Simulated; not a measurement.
wurtzite GaN, (0001) cell, strained to GaN +2.0% (held in plane at the lattice of GaN strained by +2 %): strain +2.00 and +2.00 % in plane, -0.89 % along the normal after relaxing.

```xyz
4
Lattice="3.2825 0.0000 0.0000 -1.6413 2.8427 0.0000 0.0000 0.0000 5.1968" Properties=species:S:1:pos:R:3 pbc="T T T"
Ga     0.0000     1.8952    -0.0129
N      0.0000     1.8952     1.9669
Ga     1.6413     0.9476     2.5855
N      1.6413     0.9476     4.5654
```

Values marked by level come from PBE (plane waves to 420 eV, PAW); r2SCAN (plane waves to 500 eV, PAW); PBE with spin-orbit coupling (plane waves to 420 eV, PAW); HSE06 (plane waves to 420 eV, PAW); HSE06 with spin-orbit coupling (plane waves to 420 eV, PAW). Geometries and values that name no level are of the first. Values not marked SOC have no spin–orbit coupling; PBE gaps are too small against experiment. Its k-point mesh 12×12×6, Fermi–Dirac width 0.01 eV. HSE06 ran on meshes of its own (9×9×4, 6×6×3); its edges and gaps are taken over the mesh and over extra points off it, mostly where PBE has its edges.

All levels ran on one geometry.

```tsv
level	mesh	gap (eV)	valence edge over the mean potential (eV)	conduction edge (eV)
PBE	12×12×6	1.47	3.90	5.37
r2SCAN	12×12×6	1.86	3.63	5.49
HSE06	9×9×4	___	___	___
PBE+SOC	12×12×6	1.47	3.90	5.37
HSE06+SOC	6×6×3	___	___	___
```

Problem. Complete the blanks.

Solution. 
- HSE06, gap (eV): 2.67
- HSE06, valence edge over the mean potential (eV): 3.10
- HSE06, conduction edge (eV): 5.77
- HSE06+SOC, gap (eV): 2.67
- HSE06+SOC, valence edge over the mean potential (eV): 3.10
- HSE06+SOC, conduction edge (eV): 5.78
